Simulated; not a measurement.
Consider this model of amorphous Ti23O46 on rock-salt TiN (001). The frame is taken from a snapshot of dynamics held at 300 K (mean kinetic temperature of the stretch 300 K), run with the CHGNet potential and a short-range wall. O and N atoms were pushed apart under 1.9 Å during the dynamics, to hinder bonds among them. The film was packed at a set density and make-up, and crystal atoms are held in the hot stages. The stretch lasted under a few ps.

```yaml
crystal:
  lattice:
    - [9.00904, 0.00000, 0.00000]
    - [0.00000, 9.00904, 0.00000]
    - [0.00000, 0.00000, 19.39393]
  atoms:
    - { symbol: N, position: [0.97913, 0.99585, 0.02094] }
    - { symbol: N, position: [0.98368, 0.31336, 0.01661] }
    - { symbol: N, position: [0.97947, 0.65098, 0.01516] }
    - { symbol: N, position: [0.31850, 0.01381, 0.01960] }
    - { symbol: N, position: [0.31795, 0.32195, 0.01486] }
    - { symbol: N, position: [0.30546, 0.66628, 0.02518] }
    - { symbol: N, position: [0.65420, 0.98803, 0.02143] }
    - { symbol: N, position: [0.66175, 0.33663, 0.02745] }
    - { symbol: N, position: [0.63817, 0.66782, 0.01362] }
    - { symbol: N, position: [0.14079, 0.16570, 0.12280] }
    - { symbol: N, position: [0.14325, 0.50368, 0.12891] }
    - { symbol: N, position: [0.14100, 0.83393, 0.12185] }
    - { symbol: N, position: [0.47916, 0.16367, 0.12199] }
    - { symbol: N, position: [0.48553, 0.50409, 0.12408] }
    - { symbol: N, position: [0.47278, 0.82786, 0.12592] }
    - { symbol: N, position: [0.81419, 0.15949, 0.12625] }
    - { symbol: N, position: [0.79417, 0.49939, 0.12728] }
    - { symbol: N, position: [0.81092, 0.82570, 0.12377] }
    - { symbol: N, position: [0.98740, 0.00530, 0.24282] }
    - { symbol: N, position: [0.97269, 0.33247, 0.23389] }
    - { symbol: N, position: [0.98278, 0.66121, 0.23810] }
    - { symbol: N, position: [0.30844, 0.99667, 0.23002] }
    - { symbol: N, position: [0.30359, 0.32970, 0.23316] }
    - { symbol: N, position: [0.30240, 0.67286, 0.24031] }
    - { symbol: N, position: [0.65072, 0.99649, 0.23512] }
    - { symbol: N, position: [0.64180, 0.33151, 0.23644] }
    - { symbol: N, position: [0.63895, 0.67097, 0.23097] }
    - { symbol: N, position: [0.14449, 0.17523, 0.33871] }
    - { symbol: N, position: [0.13977, 0.50354, 0.35169] }
    - { symbol: N, position: [0.13529, 0.83519, 0.34525] }
    - { symbol: N, position: [0.47049, 0.16816, 0.34058] }
    - { symbol: N, position: [0.47241, 0.50763, 0.34306] }
    - { symbol: N, position: [0.49085, 0.83282, 0.35156] }
    - { symbol: N, position: [0.82183, 0.17772, 0.34698] }
    - { symbol: N, position: [0.81357, 0.50541, 0.34075] }
    - { symbol: N, position: [0.80897, 0.83358, 0.34242] }
    - { symbol: Ti, position: [0.15340, 0.15217, 0.01091] }
    - { symbol: Ti, position: [0.13917, 0.49743, 0.02103] }
    - { symbol: Ti, position: [0.16708, 0.82609, 0.01210] }
    - { symbol: Ti, position: [0.49484, 0.16128, 0.01908] }
    - { symbol: Ti, position: [0.46828, 0.50240, 0.02019] }
    - { symbol: Ti, position: [0.49058, 0.83238, 0.01312] }
    - { symbol: Ti, position: [0.80583, 0.17262, 0.01076] }
    - { symbol: Ti, position: [0.80805, 0.50449, 0.00737] }
    - { symbol: Ti, position: [0.82568, 0.82529, 0.01526] }
    - { symbol: Ti, position: [0.98705, 0.99944, 0.12459] }
    - { symbol: Ti, position: [0.97150, 0.33954, 0.12595] }
    - { symbol: Ti, position: [0.98467, 0.65619, 0.12386] }
    - { symbol: Ti, position: [0.31866, 0.00470, 0.12383] }
    - { symbol: Ti, position: [0.31036, 0.34590, 0.11507] }
    - { symbol: Ti, position: [0.30773, 0.67873, 0.12865] }
    - { symbol: Ti, position: [0.64865, 0.99433, 0.12985] }
    - { symbol: Ti, position: [0.63347, 0.32078, 0.13424] }
    - { symbol: Ti, position: [0.64994, 0.66768, 0.12412] }
    - { symbol: Ti, position: [0.13919, 0.17005, 0.23492] }
    - { symbol: Ti, position: [0.14245, 0.50733, 0.24048] }
    - { symbol: Ti, position: [0.13264, 0.82913, 0.23942] }
    - { symbol: Ti, position: [0.46376, 0.15915, 0.23135] }
    - { symbol: Ti, position: [0.46570, 0.50240, 0.23709] }
    - { symbol: Ti, position: [0.46514, 0.83196, 0.23140] }
    - { symbol: Ti, position: [0.80230, 0.15549, 0.23971] }
    - { symbol: Ti, position: [0.81919, 0.50468, 0.23708] }
    - { symbol: Ti, position: [0.81229, 0.83609, 0.23742] }
    - { symbol: Ti, position: [0.96472, 0.00629, 0.34534] }
    - { symbol: Ti, position: [0.98428, 0.34143, 0.35053] }
    - { symbol: Ti, position: [0.98104, 0.66836, 0.36046] }
    - { symbol: Ti, position: [0.32063, 0.00919, 0.34331] }
    - { symbol: Ti, position: [0.31804, 0.33119, 0.34804] }
    - { symbol: Ti, position: [0.30857, 0.67162, 0.35689] }
    - { symbol: Ti, position: [0.63928, 0.99953, 0.33881] }
    - { symbol: Ti, position: [0.64198, 0.35083, 0.34561] }
    - { symbol: Ti, position: [0.64284, 0.68175, 0.34455] }
    - { symbol: Ti, position: [0.98177, 0.13259, 0.61444] }
    - { symbol: Ti, position: [0.63843, 0.98676, 0.54126] }
    - { symbol: Ti, position: [0.83232, 0.91225, 0.71633] }
    - { symbol: Ti, position: [0.47741, 0.30404, 0.61232] }
    - { symbol: Ti, position: [0.33742, 0.70754, 0.56968] }
    - { symbol: Ti, position: [0.62236, 0.65756, 0.89996] }
    - { symbol: Ti, position: [0.98604, 0.76766, 0.56140] }
    - { symbol: Ti, position: [0.97534, 0.33062, 0.90271] }
    - { symbol: Ti, position: [0.32194, 0.33575, 0.90843] }
    - { symbol: Ti, position: [0.49418, 0.80574, 0.75412] }
    - { symbol: Ti, position: [0.92086, 0.94312, 0.88289] }
    - { symbol: Ti, position: [0.43136, 0.20177, 0.75930] }
    - { symbol: Ti, position: [0.45374, 0.49020, 0.45560] }
    - { symbol: Ti, position: [0.78760, 0.28042, 0.75389] }
    - { symbol: Ti, position: [0.20229, 0.97558, 0.83010] }
    - { symbol: Ti, position: [0.14454, 0.73884, 0.71938] }
    - { symbol: Ti, position: [0.67004, 0.65216, 0.54051] }
    - { symbol: Ti, position: [0.94072, 0.53053, 0.67056] }
    - { symbol: Ti, position: [0.16730, 0.17386, 0.46988] }
    - { symbol: Ti, position: [0.79755, 0.21390, 0.45552] }
    - { symbol: Ti, position: [0.14852, 0.85216, 0.45417] }
    - { symbol: Ti, position: [0.15258, 0.32237, 0.74303] }
    - { symbol: Ti, position: [0.60268, 0.05207, 0.87254] }
    - { symbol: O, position: [0.75155, 0.95739, 0.81151] }
    - { symbol: O, position: [0.27143, 0.78140, 0.79361] }
    - { symbol: O, position: [0.79046, 0.82750, 0.55330] }
    - { symbol: O, position: [0.81574, 0.56883, 0.59180] }
    - { symbol: O, position: [0.21133, 0.13143, 0.76648] }
    - { symbol: O, position: [0.49605, 0.12149, 0.56978] }
    - { symbol: O, position: [0.33010, 0.31991, 0.67203] }
    - { symbol: O, position: [0.83197, 0.13365, 0.91146] }
    - { symbol: O, position: [0.78675, 0.46608, 0.72385] }
    - { symbol: O, position: [0.48483, 0.50770, 0.56394] }
    - { symbol: O, position: [0.00118, 0.01190, 0.44634] }
    - { symbol: O, position: [0.82832, 0.77736, 0.90920] }
    - { symbol: O, position: [0.58835, 0.65799, 0.80299] }
    - { symbol: O, position: [0.84172, 0.11941, 0.69486] }
    - { symbol: O, position: [0.00625, 0.93125, 0.63869] }
    - { symbol: O, position: [0.47250, 0.50716, 0.91605] }
    - { symbol: O, position: [0.45279, 0.99050, 0.79460] }
    - { symbol: O, position: [0.35029, 0.74519, 0.66777] }
    - { symbol: O, position: [0.58335, 0.26303, 0.69056] }
    - { symbol: O, position: [0.32092, 0.32678, 0.45541] }
    - { symbol: O, position: [0.64565, 0.35030, 0.45105] }
    - { symbol: O, position: [0.64441, 0.88082, 0.68956] }
    - { symbol: O, position: [0.33724, 0.35914, 0.81311] }
    - { symbol: O, position: [0.20425, 0.84621, 0.54734] }
    - { symbol: O, position: [0.10627, 0.64210, 0.61209] }
    - { symbol: O, position: [0.12505, 0.46083, 0.91944] }
    - { symbol: O, position: [0.47337, 0.18365, 0.91480] }
    - { symbol: O, position: [0.11947, 0.53789, 0.74131] }
    - { symbol: O, position: [0.66693, 0.03929, 0.45500] }
    - { symbol: O, position: [0.81366, 0.14930, 0.56129] }
    - { symbol: O, position: [0.12674, 0.86807, 0.91230] }
    - { symbol: O, position: [0.98753, 0.30478, 0.45326] }
    - { symbol: O, position: [0.53257, 0.86305, 0.90966] }
    - { symbol: O, position: [0.03335, 0.32604, 0.65911] }
    - { symbol: O, position: [0.15818, 0.17201, 0.90920] }
    - { symbol: O, position: [0.32103, 0.66691, 0.45945] }
    - { symbol: O, position: [0.96479, 0.29559, 0.79908] }
    - { symbol: O, position: [0.64472, 0.63729, 0.44762] }
    - { symbol: O, position: [0.15696, 0.15435, 0.56113] }
    - { symbol: O, position: [0.91542, 0.72117, 0.70640] }
    - { symbol: O, position: [0.30773, 0.01685, 0.44390] }
    - { symbol: O, position: [0.79976, 0.47445, 0.91425] }
    - { symbol: O, position: [0.50912, 0.81542, 0.54714] }
    - { symbol: O, position: [0.98047, 0.69751, 0.46632] }
    - { symbol: O, position: [0.02020, 0.92109, 0.79203] }
    - { symbol: O, position: [0.63127, 0.22695, 0.81032] }
```

Method: PBE, scalar-relativistic without spin-orbit coupling (plane waves to 420 eV, PAW). Sampling: a 2×2×1 Γ-centred mesh; Fermi-Dirac width 0.1 eV; no spin polarisation.

What static pressure (without the ions' kinetic part) does the frame have on this sampling and cutoff?

-1.36 GPa

List the forces that the calculation returns.


```csv
atom,Fx,Fy,Fz
N1,0.34,-0.15,-0.76
N2,-0.84,1.31,-0.78
N3,0.50,1.18,1.05
N4,0.30,-2.38,-0.67
N5,-0.33,0.99,-0.52
N6,1.06,-0.19,-1.45
N7,0.01,1.11,-0.46
N8,-1.49,-1.00,-0.81
N9,1.03,-0.67,-0.38
N10,0.46,0.27,0.01
N11,0.37,-0.69,-0.25
N12,0.49,-0.19,0.45
N13,-0.41,0.17,0.90
N14,-1.26,-0.41,0.99
N15,0.87,0.81,-0.67
N16,-0.30,0.46,0.24
N17,2.06,-0.11,-0.12
N18,0.80,0.56,0.29
N19,-1.57,-0.38,-1.57
N20,0.26,0.31,0.72
N21,-1.19,0.78,0.12
N22,-0.70,0.34,1.31
N23,0.51,0.58,0.37
N24,0.62,-0.36,-0.06
N25,-1.79,-0.26,0.30
N26,-0.18,0.49,0.76
N27,0.33,-0.31,1.30
N28,0.31,-0.42,1.17
N29,0.33,0.31,-0.64
N30,0.77,0.08,0.69
N31,0.89,0.34,-0.19
N32,0.05,-0.24,1.17
N33,-1.62,0.87,-1.30
N34,-1.73,0.00,0.80
N35,-0.10,-0.17,0.35
N36,0.15,0.32,0.32
Ti37,-0.56,0.25,0.95
Ti38,-0.07,0.02,-0.81
Ti39,-1.99,0.94,-0.63
Ti40,-0.43,0.44,-0.34
Ti41,0.86,0.04,-1.14
Ti42,-0.62,0.85,0.15
Ti43,0.38,-1.07,1.47
Ti44,-0.34,-0.82,1.17
Ti45,-0.39,-0.20,0.77
Ti46,-1.16,-0.35,0.03
Ti47,-0.12,-0.81,0.06
Ti48,-1.13,0.87,0.20
Ti49,-0.58,-0.25,0.42
Ti50,-0.50,-1.14,2.85
Ti51,-0.48,-1.34,0.23
Ti52,0.18,0.12,-0.73
Ti53,1.40,0.77,-1.29
Ti54,-0.44,-0.46,0.25
Ti55,0.65,0.49,-0.37
Ti56,0.49,-0.85,-0.83
Ti57,1.09,0.15,-0.01
Ti58,1.10,0.99,0.24
Ti59,0.43,-0.29,-0.03
Ti60,1.25,0.09,1.04
Ti61,1.47,1.63,-0.71
Ti62,-0.44,-0.13,-0.46
Ti63,0.47,-0.76,-1.06
Ti64,0.82,-0.92,0.46
Ti65,0.11,0.36,-0.65
Ti66,-0.78,-0.14,0.43
Ti67,-0.34,-0.66,0.45
Ti68,-0.58,0.38,-0.41
Ti69,0.43,-0.55,-1.30
Ti70,-0.02,0.34,1.60
Ti71,0.26,-1.05,-0.65
Ti72,0.34,-0.91,0.60
Ti73,-0.35,0.50,0.24
Ti74,-0.40,0.43,0.73
Ti75,-0.26,0.74,1.29
Ti76,0.38,-0.19,0.47
Ti77,0.19,-0.13,0.99
Ti78,-0.08,-0.63,0.01
Ti79,0.90,-0.56,-0.29
Ti80,-0.49,0.40,0.40
Ti81,0.45,1.18,0.57
Ti82,-0.17,-1.70,-1.01
Ti83,-0.22,-0.59,-0.56
Ti84,1.07,1.94,-0.71
Ti85,1.27,-0.03,-1.38
Ti86,-1.87,-1.08,-0.82
Ti87,0.87,-1.81,0.93
Ti88,0.66,-0.98,-0.33
Ti89,-1.07,0.50,-0.74
Ti90,-0.33,-0.81,-0.79
Ti91,0.61,0.30,-0.46
Ti92,-0.22,-0.46,0.23
Ti93,0.23,0.07,-1.68
Ti94,0.29,1.86,-0.67
Ti95,1.26,-0.70,-0.46
O96,0.56,-0.20,-0.28
O97,0.29,0.66,-0.67
O98,-1.48,1.28,0.09
O99,1.07,-0.87,0.06
O100,0.50,-0.66,-0.71
O101,0.19,0.79,0.37
O102,-1.55,-0.71,0.84
O103,-0.33,0.08,0.08
O104,-0.01,0.22,-0.23
O105,0.08,0.10,-0.14
O106,0.89,0.12,0.89
O107,-0.63,0.37,0.73
O108,-0.70,1.55,-0.37
O109,0.44,0.12,0.43
O110,-0.18,0.41,-0.15
O111,0.08,0.14,0.21
O112,-0.11,1.66,0.50
O113,-0.04,0.18,0.89
O114,0.23,-0.23,-0.44
O115,-0.68,-0.13,-0.07
O116,0.04,-0.36,0.24
O117,-0.73,-0.65,0.29
O118,-0.11,-0.72,-1.54
O119,-1.05,1.01,0.07
O120,0.20,-1.25,0.88
O121,0.88,0.10,-1.08
O122,-0.50,-0.23,0.18
O123,0.03,0.74,-0.28
O124,-0.11,-0.54,-1.03
O125,0.04,-0.20,-1.14
O126,0.11,0.84,-0.24
O127,0.16,0.08,-0.22
O128,-0.19,-1.05,0.30
O129,-0.51,-0.25,0.25
O130,-0.35,-0.07,-0.91
O131,-0.32,-0.35,0.39
O132,1.36,0.08,1.62
O133,-0.04,0.12,0.88
O134,-0.61,0.08,-0.28
O135,0.48,0.27,0.60
O136,-1.60,0.01,-0.06
O137,0.49,-0.16,-1.28
O138,0.61,-0.50,0.42
O139,1.07,0.42,-0.53
O140,0.18,0.09,-0.41
O141,-0.60,-0.01,0.22
```
(forces in eV/Å)
